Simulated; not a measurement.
Unnamed-code run on AlInAg2Se4 (I-4, 8 atoms in the cell): self-consistent single point

Computed with LDA (PW92), PAW files made with PBE (plane waves; the unnamed code).

The input file:

Unnamed-code input:
```yaml
crystal:
  lattice:
    - [-3.059215, 3.059215, 5.802380]
    - [3.059215, -3.059215, 5.802380]
    - [3.059215, 3.059215, -5.802380]
  atoms:
    - { symbol: Al, position: [0.250000, 0.750000, 0.500000] }
    - { symbol: In, position: [0.000000, 0.000000, 0.000000] }
    - { symbol: Ag, position: [0.750000, 0.250000, 0.500000] }
    - { symbol: Ag, position: [0.500000, 0.500000, 0.000000] }
    - { symbol: Se, position: [0.601770, 0.637500, 0.504150] }
    - { symbol: Se, position: [0.362500, 0.866650, 0.964270] }
    - { symbol: Se, position: [0.133350, 0.097620, 0.495850] }
    - { symbol: Se, position: [0.902380, 0.398230, 0.035730] }
basis:
  ecutwfc: 30.9 Ry
kpoints:
  mp_grid: { grid: [3, 3, 3] }
hamiltonian:
  xc: lda
  pseudopotentials: { paw: { folder: ./paw }, kind: paw }
scf:
  occupations: { method: fermi_dirac, width: 0.0037 Ry }
output:
  forces: true
  eigenvalues: true
  stress: true
```

Output, abridged:

```
WARN dft: RAYON_NUM_THREADS=1 ignored (pool sized by the plan → 1); use --threads N
Pseudopotentials: kind: paw
Pseudopotential: Al, paw, valence charge 3
Pseudopotential: In, paw, valence charge 13
Pseudopotential: Ag, paw, valence charge 19
Pseudopotential: Se, paw, valence charge 16
Crystal: 8 atoms, lattice volume = 217.213 Å³
Basis set: ecut = 420.4159175005146 eV, 4243 PW (Γ)
Bands: 71, of which v1, the nominal top of the filled ones, is band 59 counted from 1 (58 counted from 0)
Symmetry: 4 space group operations
Space group: I-4 (ITA 82), of the structure as read, at distance tolerance 6.0e-5 Å
k-points: 6 of 27 (time reversal used)
PAW frozen core: Al, regenerated for the run's functional, and the local potential with it
PAW frozen core: In, regenerated for the run's functional, and the local potential with it
PAW frozen core: Ag, regenerated for the run's functional, and the local potential with it
PAW frozen core: Se, regenerated for the run's functional, and the local potential with it
Initial density: superposition of atomic densities (chi_scale 0.1, normalization cell, long waves kept (reshape's long-wave potential 0.02 eV rms))
Initial wavefunctions: pseudopotential atomic-orbital guess
Eigensolver: davidson
Functional: x = slater, c = lda
SCF iter   1: F=—  HF=-42423.813801 eV  |F-HF|=—  |Δ(HF+E_count)|=         —  Δρ=3.40e-2  dr2=2.75e0  ethr=3.10e-3  ⟨swp⟩=6.0  Hψ=1469  notcnv=0
all-band conjugate gradients solve this SCF's bands
preconditioner: auto → Resta (q_TF=auto, 2.464 Å⁻¹)
SCF iter   2: F=—  HF=-42423.049357 eV  |F-HF|=—  |Δ(HF+E_count)|=   7.64e-1  Δρ=1.57e-2  dr2=4.58e-1  ethr=2.33e-3  ⟨swp⟩=2.7  Hψ=647  notcnv=0  defer=33
SCF iter   3: F=—  HF=-42422.913029 eV  |F-HF|=—  |Δ(HF+E_count)|=   1.36e-1  Δρ=6.19e-3  dr2=8.49e-2  ethr=3.88e-4  ⟨swp⟩=3.2  Hψ=792  notcnv=0  defer=33
SCF iter   4: F=—  HF=-42422.888776 eV  |F-HF|=—  |Δ(HF+E_count)|=   2.43e-2  Δρ=1.13e-3  dr2=3.92e-3  ethr=7.20e-5  ⟨swp⟩=2.0  Hψ=588  notcnv=0  defer=33
SCF iter   5: F=—  HF=-42422.888991 eV  |F-HF|=—  |Δ(HF+E_count)|=   2.15e-4  Δρ=4.35e-4  dr2=5.12e-4  ethr=3.32e-6  ⟨swp⟩=2.0  Hψ=579  notcnv=0  defer=33
SCF iter   6: F=—  HF=-42422.889074 eV  |F-HF|=—  |Δ(HF+E_count)|=   8.31e-5  Δρ=1.17e-4  dr2=4.43e-5  ethr=4.34e-7  ⟨swp⟩=2.0  Hψ=579  notcnv=0  defer=33
SCF iter   7: F=—  HF=-42422.889073 eV  |F-HF|=—  |Δ(HF+E_count)|=   1.78e-6  Δρ=7.11e-5  dr2=1.01e-5  ethr=3.75e-8  ⟨swp⟩=2.0  Hψ=766  notcnv=0  defer=33
SCF iter   8: F=—  HF=-42422.889070 eV  |F-HF|=—  |Δ(HF+E_count)|=   2.23e-6  Δρ=2.34e-5  dr2=1.03e-6  ethr=8.52e-9  ⟨swp⟩=2.0  Hψ=745  notcnv=0  defer=33
SCF iter   9: F=-42422.889070 eV  HF=-42422.889070 eV  |F-HF|=1.32e-8  |Δ(HF+E_count)|=   4.60e-8  Δρ=3.93e-6  dr2=3.51e-8  ethr=8.47e-11  ⟨swp⟩=9.5  Hψ=2285  notcnv=0
SCF 1 converged in 9 iterations: F = -42422.889070 eV  dr2 = 3.51e-8
SCF converged after 9 iterations
Free energy (F): -42422.889070 eV
Harris-Foulkes:  -42422.889070 eV  (|F-HF|=1.32e-8)
Internal energy: -42422.886105 eV  (E = F + TS)
E sigma→0 (E₀):  -42422.887587 eV
Entropy (-TS):   -0.002966 eV (-0.371 meV/atom)
Fermi energy:    6.419787 eV
--- Per-component energies (eV) ---
  E_band       = -2522.244019
  E_kinetic    = 1618.845269
  E_local      = -19603.069101  (includes V_loc(G=0)·N_el)
  E_nonlocal   = -979.520656
  E_hartree    = 9695.057572
  E_xc         = -828.946373
  E_vxc        = -877.272595  (∫ρ·V_xc dr)
  E_paw        = -20349.774068  (= ΣΔE_a)
  E_vpaw       = -2071.353112  (= ΣTr[D̂ρ^β])
  E_aug_tail   = -0.000693  (compensation charges beyond the density's cutoff)
  E_ewald      = -11986.137360
  E_core_change = 10.659307  (= ΣΔE_core)
  E_smearing   = -0.002966  (= −TS)
  E_closure    = -0.000000  (closes the sum)
  Σ components = -42422.889070   (vs F -42422.889070, Δ=0.00e0)
--- Forces (eV/Å), atoms counted from 1 ---
  atom   1  Al    -0.00000000    -0.00000000     0.00000000
  atom   2  In     0.00000000    -0.00000000     0.00000000
  atom   3  Ag    -0.00000000    -0.00000000     0.00000000
  atom   4  Ag     0.00000000    -0.00000000     0.00000000
  atom   5  Se    -0.15276152     0.08050940     0.08613539
  atom   6  Se     0.08050940     0.15276152    -0.08613539
  atom   7  Se     0.15276152    -0.08050940     0.08613539
  atom   8  Se    -0.08050940    -0.15276152    -0.08613539
  max |Σ_I F_I| component: 2.78e-17 eV/Å
--- Stress (GPa, compression-positive) ---
       -4.685923       0.000000      -0.000000
       -0.000000      -4.685923       0.000000
       -0.000000       0.000000      -4.348308
  P = ⅓ Tr σ = -4.5734 GPa (-45.734 kbar)
  The stress holds the Pulay correction. Without it, at fixed plane waves, as pw.x and ABINIT print it: P = -4.5948 GPa
--- Band table (eV; the first three rows and the last of 6) ---
  k-point 0: bands = ["-83.9871", "-83.9805", "-47.5570", "-47.5562", "-47.5417", "-47.5417", "-47.5328", "-47.5328", "-41.0098", "-41.0097", "-41.0096", "-41.0096", "-41.0055", "-41.0053", "-41.0053", "-41.0053", "-40.9627", "-40.9626", "-40.9626", [...]
  k-point 1: bands = ["-83.9871", "-83.9805", "-47.5569", "-47.5562", "-47.5417", "-47.5417", "-47.5328", "-47.5328", "-41.0098", "-41.0097", "-41.0097", "-41.0096", "-41.0054", "-41.0054", "-41.0053", "-41.0053", "-40.9627", "-40.9626", "-40.9626", [...]
  k-point 2: bands = ["-83.9871", "-83.9805", "-47.5569", "-47.5562", "-47.5417", "-47.5417", "-47.5328", "-47.5328", "-41.0098", "-41.0097", "-41.0097", "-41.0096", "-41.0055", "-41.0054", "-41.0053", "-41.0053", "-40.9627", "-40.9626", "-40.9626", [...]
  k-point 5: bands = ["-83.9871", "-83.9805", "-47.5569", "-47.5562", "-47.5417", "-47.5417", "-47.5328", "-47.5328", "-41.0098", "-41.0097", "-41.0097", "-41.0096", "-41.0055", "-41.0053", "-41.0053", "-41.0053", "-40.9627", "-40.9626", "-40.9626", [...]
```

The run converged in 9 iterations.

The starting cell comes from a database of computed structures (which also holds hypothetical and non-ambient phases and stackings), without a prior relaxation at this level. With a pressure of about -5 GPa the cell is away from its equilibrium volume at this level. The unnamed code's pressure includes its estimate of the finite-basis (Pulay) stress.
